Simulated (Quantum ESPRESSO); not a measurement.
**Convergence series on BN (P6_3mc, 12 atoms in the cell)**

```xyz
12
Lattice="2.6576 0.0000 0.0000 -1.3288 2.3015 0.0000 0.0000 0.0000 13.0405" Properties=species:S:1:pos:R:3 pbc="T T T"
B      0.0000     0.0000     0.0000
B      0.0000     0.0000     6.5203
B      1.3288     0.7672    10.8660
B      0.0000     1.5343     4.3458
B      1.3288     0.7672     2.1712
B      0.0000     1.5343     8.6915
N      0.0000     0.0000    11.4052
N      0.0000     0.0000     4.8850
N      1.3288     0.7672     9.2307
N      0.0000     1.5343     2.7105
N      1.3288     0.7672     0.5412
N      0.0000     1.5343     7.0614
```

Level of theory: PBE, GBRV 1.5 ultrasoft (PBE) pseudopotentials (plane waves; Quantum ESPRESSO).

The starting cell was generated: these elements placed on a structure prototype, without a prior relaxation; it need not be a known phase or ordering of this composition. Its lattice was rescaled by a random factor within 2.5 % of one. In the base run, with a pressure of about -33 GPa the cell is away from its equilibrium volume at this level. A gap is left out here, as mesh or smearing make it unsure.

Held fixed: ecutwfc = 40 Ry; ecutrho = 200 Ry; occupations = smearing; smearing = gauss; degauss = 0.0099958 Ry; potentials = {B: b_pbe_v1.4.uspp.F.UPF, N: n_pbe_v1.2.uspp.F.UPF}; K_POINTS = automatic 10 10 2 0 0 0; mixing_beta = 0.3.

ΔF is the free energy per atom less that of the last row (7.3e-14 Ry).

```csv
conv_thr,ΔF (meV/atom),pressure (GPa),largest force (eV/Å),iterations
0.0073 Ry,1.52,-26.27,0.168,4
0.00073 Ry,0.22,-35.83,0.177,6
7.3e-05 Ry,0.00,-33.18,0.176,8
7.3e-06 Ry,0.00,-33.18,0.176,8
7.3e-07 Ry,0.00,-33.16,0.176,9
7.3e-08 Ry,0.00,-33.25,0.176,11
1e-08 Ry,0.00,-33.25,0.176,12
7.3e-10 Ry,0.00,-33.26,0.176,13
7.3e-12 Ry,0.00,-33.26,0.176,15
7.3e-14 Ry,0.00,-33.26,0.176,20
```

Energy within 1 meV/atom of the last row: from conv_thr = 0.00073 Ry on; the one before it is off by 1.5 meV/atom.

Pressure within 0.5 GPa of the last row: from conv_thr = 7.3e-05 Ry on; the one before it is off by 2.6 GPa. The value it settles on is -33.3 GPa at this level of theory and with the other settings as held.
